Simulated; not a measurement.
A structure of hcp Ti (0 0 1) on alpha quartz (0 0 1) (film strained to the substrate, faces as cut) off equilibrium:

```yaml
crystal:
  lattice:
    - [5.02113, 0.00000, 0.01495]
    - [-2.51056, 4.34842, -0.06593]
    - [-3.05935, 1.45440, 25.24325]
  atoms:
    - { symbol: Si, position: [0.01460, 0.40128, 0.07040] }
    - { symbol: Si, position: [0.61052, 0.40135, 0.21798] }
    - { symbol: Si, position: [0.53239, 0.89861, 0.14561] }
    - { symbol: O, position: [0.19901, 0.30836, 0.03305] }
    - { symbol: O, position: [0.66903, 0.72643, 0.18813] }
    - { symbol: O, position: [0.76815, 0.08228, 0.09963] }
    - { symbol: O, position: [0.84966, 0.55700, 0.02810] }
    - { symbol: O, position: [0.47210, 0.13625, 0.17432] }
    - { symbol: O, position: [0.21189, 0.64395, 0.11640] }
    - { symbol: Si, position: [0.12377, 0.34609, 0.29073] }
    - { symbol: Si, position: [0.70590, 0.35428, 0.43580] }
    - { symbol: Si, position: [0.63180, 0.85196, 0.36313] }
    - { symbol: O, position: [0.36907, 0.29312, 0.26307] }
    - { symbol: O, position: [0.75738, 0.68057, 0.40842] }
    - { symbol: O, position: [0.88050, 0.02207, 0.31864] }
    - { symbol: O, position: [0.94381, 0.45718, 0.24422] }
    - { symbol: O, position: [0.58009, 0.09804, 0.39135] }
    - { symbol: O, position: [0.30077, 0.60549, 0.33486] }
    - { symbol: Si, position: [0.23001, 0.30839, 0.50904] }
    - { symbol: Si, position: [0.76020, 0.76529, 0.58267] }
    - { symbol: O, position: [0.46027, 0.23834, 0.48067] }
    - { symbol: O, position: [0.86690, 0.52940, 0.61397] }
    - { symbol: O, position: [0.00499, 0.99696, 0.54143] }
    - { symbol: O, position: [0.03460, 0.41084, 0.46494] }
    - { symbol: O, position: [0.74846, 0.94823, 0.63234] }
    - { symbol: O, position: [0.42177, 0.58333, 0.55045] }
    - { symbol: Ti, position: [0.82474, 0.57719, 0.68721] }
    - { symbol: Ti, position: [0.48624, 0.91755, 0.68890] }
    - { symbol: Ti, position: [0.14195, 0.23472, 0.68845] }
    - { symbol: Ti, position: [0.55305, 0.26065, 0.77906] }
    - { symbol: Ti, position: [0.22863, 0.59766, 0.77823] }
    - { symbol: Ti, position: [0.89320, 0.93446, 0.77967] }
    - { symbol: Ti, position: [0.96080, 0.61262, 0.87627] }
    - { symbol: Ti, position: [0.63237, 0.93666, 0.87853] }
    - { symbol: Ti, position: [0.28178, 0.26517, 0.87760] }
    - { symbol: Ti, position: [0.66616, 0.26943, 0.96425] }
    - { symbol: Ti, position: [0.33613, 0.60220, 0.96660] }
    - { symbol: Ti, position: [0.00804, 0.93906, 0.97775] }
```

Computed with PBE (plane waves to 420 eV, PAW). Spin–orbit coupling is left out; the runs are not spin-polarised. Its k-point mesh 7×7×1, Fermi–Dirac width 0.05 eV.

Question: What forces act on the atoms (eV/Å, in the order given), and what is the pressure?

Answer: 
```tsv
atom	Fx	Fy	Fz
Si1	-0.142	-0.153	0.438
Si2	-0.005	0.089	-0.508
Si3	0.095	0.086	-0.526
O4	-0.260	-0.177	-0.498
O5	0.057	-0.100	0.289
O6	-0.004	0.097	0.107
O7	0.020	-0.090	-0.215
O8	-0.095	0.100	0.278
O9	0.020	-0.115	0.018
Si10	0.055	-0.041	-0.281
Si11	0.092	0.058	0.464
Si12	-0.047	0.009	0.168
O13	-0.046	-0.013	0.194
O14	-0.030	0.070	-0.235
O15	-0.014	-0.029	0.080
O16	0.084	0.019	0.266
O17	0.012	-0.028	-0.161
O18	0.001	0.006	-0.010
Si19	-0.055	0.073	0.336
Si20	0.322	-0.261	-0.013
O21	0.095	0.006	-0.226
O22	0.011	0.106	0.149
O23	0.018	0.015	-0.102
O24	-0.066	0.032	-0.273
O25	0.369	-0.130	0.509
O26	0.041	0.058	-0.065
Ti27	-0.394	0.656	-0.157
Ti28	0.101	0.085	0.000
Ti29	-0.321	-0.265	-0.279
Ti30	-0.064	-0.080	0.164
Ti31	0.044	-0.037	0.270
Ti32	-0.067	-0.024	0.002
Ti33	-0.016	0.202	0.336
Ti34	0.089	-0.189	-0.197
Ti35	-0.166	-0.157	0.109
Ti36	-0.241	-0.089	-0.246
Ti37	0.198	0.314	-0.121
Ti38	0.307	-0.103	-0.062
```

Pressure: 0.42 GPa.
